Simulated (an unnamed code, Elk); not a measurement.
An Elk input for a self-consistent single point of SnSe2 (P-3m1, 3 atoms in the cell) (DFT, PBE, all-electron FP-LAPW, Elk's shipped species files, APW+lo basis with extra local orbitals):

```
tasks
  0

xctype
  20

tforce
  .true.

rgkmax
  8.0

gmaxvr
  18.0

lmaxapw
  10

lmaxo
  8

nxlo
  2

lorbcnd
  .true.

lradstp
  2

nrmtscf
  2.0

rmtscf
  0.96

lmaxi
  4

stype
  0

swidth
  0.0001

scale
  1.889726125

avec
    3.8257641080   -0.0000000251    0.0000000000
   -1.9128820323    3.3132089190    0.0000000000
    0.0000000000    0.0000000000    6.4586390000

sppath
  './'

atoms
  2   : nspecies
  'Sn.in'   : spfname
  1   : natoms; atposl, bfcmt below
  0.0000000000  0.0000000000  0.0000000000    0.0 0.0 0.0
  'Se.in'   : spfname
  2   : natoms; atposl, bfcmt below
  0.6666666667  0.3333333333  0.7571000000    0.0 0.0 0.0
  0.3333333333  0.6666666667  0.2429000000    0.0 0.0 0.0

ngridk
  7 7 4
```

Write the same calculation as an input for the unnamed code.

This is the input that was run; spellings and numerical settings could be chosen otherwise.

Unnamed-code input:
```yaml
# SnSe2
crystal:
  lattice:
    - [3.825764, 0.000000, 0.000000]
    - [-1.912882, 3.313209, 0.000000]
    - [0.000000, 0.000000, 6.458639]
  atoms:
    - { symbol: Sn, position: [0.000000, 0.000000, 0.000000] }
    - { symbol: Se, position: [0.666667, 0.333333, 0.757100] }
    - { symbol: Se, position: [0.333333, 0.666667, 0.242900] }
basis:
  ecutwfc: 30.9 Ry
kpoints:
  mp_grid: { grid: [7, 7, 4] }
hamiltonian:
  xc: pbe
  pseudopotentials: { kind: paw }
scf:
  occupations: { method: fixed }
output:
  forces: true
  eigenvalues: true
  stress: true
```

Basis settings and potentials, where a program has them, do not carry over. This input uses DFT, PBE, plane waves, PAW files.

The starting cell comes from a database of computed structures (which also holds hypothetical and non-ambient phases and stackings), without a prior relaxation at this level. Its lattice was rescaled by a random factor within 2.5 % of one.
